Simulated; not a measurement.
Levels about the gap of amorphous Si30N40Ag (71 atoms in a cell of 807 Å³, 3.11 g/cm³; zone centre alone, so wide bands show as single levels with stretches between that a denser mesh fills), at the geometry that PBE relaxed, where it gives 4.9 GPa on a denser mesh. The participation number counts the atoms over which a state spreads; weights are charges in smoothed Voronoi cells. The levels come from a single point, so bond lengths are those of that geometry. Method of the levels: PBE, scalar-relativistic without spin-orbit coupling. Sampling: the zone centre alone; Fermi-Dirac width 0.02 eV; collinear spin, started from a total moment of 1 μB (at the end a net moment of 1.0 μB). In the spin-polarised cell the level spacing at the Fermi energy can part levels of unlike spin. At PBE the levels at the filled edge of the gap are localised (band-tail or defect states). The lowest empty level, at 1.18 eV, is also largest on a Si atom with 3 neighbours and spreads less than the empty levels above it, so the spacing of 1.18 eV is one between defect-like levels and not the gap between the glass's bands.

It comes from a melt-quench run on a machine-learned potential (CHGNet), relaxed afterwards by DFT. N atoms were pushed apart under 1.9 Å during the dynamics, to hinder bonds among them. The hot cell started wider than the set density and was brought back towards it in steps. It is the lowest in DFT energy of 2 quenches. It is a model cell: composition and starting density were chosen by hand, and all elements were melted together. No dispersion term was used. Its density started from a set value of 3.11 and ended at 3.11 g/cm³. The quench (nominally 300 K/ps over its main leg) was far faster than any real one, so the model tends to hold more defects than a real film. Values belong to this one cell and scatter from quench to quench. The volume was held where the preparation left it, at a PBE pressure of 4.9 GPa. Stress components on the final sampling reach 6.3 GPa.

```json
[
 {"E - E(highest filled), eV": "-1.34", "filling": "filled", "spin": "up", "participation number": "12.5", "largest on": "Ag, 2 neighbours", "weight N": "0.75", "weight Si": "0.09", "weight Ag": "0.16"},
 {"E - E(highest filled), eV": "-1.33", "filling": "filled", "spin": "dn", "participation number": "12.5", "largest on": "Ag, 2 neighbours", "weight N": "0.75", "weight Si": "0.09", "weight Ag": "0.16"},
 {"E - E(highest filled), eV": "-1.16", "filling": "filled", "spin": "up", "participation number": "8.4", "largest on": "N, 3 neighbours", "weight N": "0.86", "weight Si": "0.11", "weight Ag": "0.04"},
 {"E - E(highest filled), eV": "-1.16", "filling": "filled", "spin": "dn", "participation number": "8.4", "largest on": "N, 3 neighbours", "weight N": "0.86", "weight Si": "0.11", "weight Ag": "0.04"},
 {"E - E(highest filled), eV": "-1.13", "filling": "filled", "spin": "up", "participation number": "14.7", "largest on": "N, 3 neighbours", "weight N": "0.85", "weight Si": "0.10", "weight Ag": "0.06"},
 {"E - E(highest filled), eV": "-1.13", "filling": "filled", "spin": "dn", "participation number": "15.1", "largest on": "N, 3 neighbours", "weight N": "0.85", "weight Si": "0.10", "weight Ag": "0.05"},
 {"E - E(highest filled), eV": "0.00", "filling": "filled", "spin": "up", "participation number": "5.4", "largest on": "Si, 3 neighbours", "weight N": "0.46", "weight Si": "0.54", "weight Ag": "0.00"},
 {"E - E(highest filled), eV": "1.18", "filling": "empty", "spin": "dn", "participation number": "11.0", "largest on": "Si, 3 neighbours", "weight N": "0.45", "weight Si": "0.52", "weight Ag": "0.02"},
 {"E - E(highest filled), eV": "1.44", "filling": "empty", "spin": "up", "participation number": "37.2", "largest on": "Ag, 2 neighbours", "weight N": "0.51", "weight Si": "0.41", "weight Ag": "0.08"},
 {"E - E(highest filled), eV": "1.56", "filling": "empty", "spin": "dn", "participation number": "27.0", "largest on": "Si, 3 neighbours", "weight N": "0.47", "weight Si": "0.48", "weight Ag": "0.06"},
 {"E - E(highest filled), eV": "1.98", "filling": "empty", "spin": "up", "participation number": "41.5", "largest on": "Si, 4 neighbours", "weight N": "0.46", "weight Si": "0.50", "weight Ag": "0.04"},
 {"E - E(highest filled), eV": "1.99", "filling": "empty", "spin": "dn", "participation number": "41.2", "largest on": "Si, 4 neighbours", "weight N": "0.46", "weight Si": "0.50", "weight Ag": "0.04"},
 {"E - E(highest filled), eV": "2.11", "filling": "empty", "spin": "up", "participation number": "31.1", "largest on": "Si, 4 neighbours", "weight N": "0.45", "weight Si": "0.53", "weight Ag": "0.03"},
 {"E - E(highest filled), eV": "2.12", "filling": "empty", "spin": "dn", "participation number": "31.4", "largest on": "Si, 4 neighbours", "weight N": "0.44", "weight Si": "0.53", "weight Ag": "0.03"}
]
```

Most localised among these is the filled level at +0.00 eV, on a Si atom, which has 3 neighbours (N 1.69 Å, N 1.72 Å, N 1.75 Å).
